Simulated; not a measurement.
```
ZnSe
1.0
    4.00568     0.00000     0.00000
    0.00000     4.00568     0.00000
    2.00284     2.00284     2.83244
Zn Se
1 1
Direct
  0.00000   0.00000   0.00000
  0.25000   0.75000   0.50000
```

Space group of this cell: F-43m, zinc blende. The cell is taken as given.

The numbers are results of r2SCAN (plane waves, PAW), not measurements.

The current runs along the normal of the first two printed vectors; no spin-orbit coupling. Scaled by the factor s: all lengths (ions clamped). The meshes follow the cell: 12×12×12 and 8×8 across at s = 0.98, 10×10×10 and 8×8 across at s = 1.00, 10×10×10 and 8×8 across at s = 1.02.

```json
[
 {"s": "0.98", "mean pressure (GPa)": "4.5", "band gap (eV)": "?"},
 {"s": "1.00", "mean pressure (GPa)": "0.0", "band gap (eV)": "1.87"},
 {"s": "1.02", "mean pressure (GPa)": "-3.4", "band gap (eV)": "1.62"}
]
```

Q: Take the slope of the band gap against ln s from the two given rows, extrapolate to s = 0.98, and say what the run there gives.

A: Slope = (1.62 − 1.87) / ln 1.02 = -12.6 eV. The line gives 1.87 + (-12.6) × ln 0.98 ≈ 2.1 eV. The run gives 2.14 eV, close to the line.
